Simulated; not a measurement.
# BAs: response to strain

Consider BAs in the zinc blende structure (space group F-43m, No. 216).

Space group F-43m (No. 216); a = b = c = 4.768 Å, α = β = γ = 90.00°

| atom | site | symmetry | x | y | z |
|---|---|---|---|---|---|
| As | 4c | -43m | 0.2500 | 0.2500 | 0.2500 |
| B | 4a | -43m | 0.0000 | 0.0000 | 0.0000 |
(The calculation used a cell of 2 atoms; values per cell refer to that cell.)

Strains are applied to the cell and any free atomic positions relax.

Method: PBEsol, scalar-relativistic without spin-orbit coupling.

```csv
isotropic strain (%),pressure (GPa)
-0.55,2.4
0,0.0
1.45,-5.5
1.8,?
2.4,-8.6
2.6,-9.2
```

**Question.** Fit P = P₀ − Bδ + Cδ² with δ = (1 + ε)³ − 1 to the rows shown and predict the withheld row.

**Answer.** Least squares on the printed values gives P₀ = 0.0 GPa, B = 139 GPa, C = 292 GPa (largest residual 0.0 GPa); this predicts -6.7 GPa, and the run gives -6.7 GPa, in agreement.

No phonon test of stability was made.
